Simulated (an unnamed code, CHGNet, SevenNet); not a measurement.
# α-quartz-type GeO₂ (metastable phase): equilibrium volume per atom by level of theory

No measured value is used here.

| level (code) | value (Å³/atom) |
|---|---|
| CHGNet-r²SCAN (CHGNet) | 13.36 |
| SevenNet-l3i5 (SevenNet) | 14.41 |
| LDA (unnamed code) | [?] |
| PBE (unnamed code) | 14.40 |
| PBEsol (unnamed code) | 13.64 |
| PBE-D3(BJ) (unnamed code) | 13.72 |
| PBE-D4 (unnamed code) | 13.58 |
| rVV10 (unnamed code) | 13.74 |
| r²SCAN (unnamed code) | 13.59 |
| r²SCAN-D4 (unnamed code) | [?] |
| r²SCAN+rVV10 (unnamed code) | [?] |

What belongs in the gaps?


- LDA (unnamed code), value (Å³/atom): 12.92
- r²SCAN-D4 (unnamed code), value (Å³/atom): 13.32
- r²SCAN+rVV10 (unnamed code), value (Å³/atom): 13.18

Cutoffs differ between the levels. The unnamed code's density-functional and Hartree–Fock values are scalar-relativistic unless marked +SOC, with PAW data made under PBE.

Machine-learned potentials (CHGNet-r²SCAN, SevenNet-l3i5) are trained on DFT data, which may include these solids.
